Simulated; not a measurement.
**PbTiO3 under a change: holes 2.0×10^22 cm⁻³**

Take PbTiO3 (space group P4mm, No. 99; a = 3.842 Å, c = 4.487 Å) as the base.

Perturbation: 1.32 holes added to each cell, a density of 2.0×10^22 cm⁻³, with a uniform compensating background at fixed cell and a 300 K Fermi–Dirac width.

The values are results of r2SCAN, no SOC, not measurements. Γ-centred 12×12×11 mesh, Fermi–Dirac width 0.0259 eV.

- Gap between the host's bands: 1.78 eV (base 2.15 eV)
- Gap character: indirect, X → Z (base indirect, X → Z)
- Largest internal atomic displacement: 0.147 Å
- Fermi level relative to the doped band's edge (positive inside the band; to 0.05 eV): +1.25 eV

Final structure:

```
CELL_PARAMETERS angstrom
      3.84192     0.00000     0.00000
      0.00000     3.84192     0.00000
      0.00000     0.00000     4.48707
ATOMIC_POSITIONS crystal
  Ti 0.50000 0.50000 0.47714
  Pb 0.00000 0.00000 0.05648
  O  0.50000 0.50000 0.87017
  O  0.50000 0.00000 0.35111
  O  0.00000 0.50000 0.35111
```
Cell charge +1.32461.

Cost of the whole job for the changed cell (relaxation, final SCF and bands): roughly 5 core-minutes.

Charged cell with a jellium background: band edges are those of the host's band count, energies are not comparable with the neutral cell, and many-body gap narrowing is missing. With Pb present, leaving out spin-orbit coupling can change the band edges. No phonon test of stability was made. The final runs are not spin-polarised.
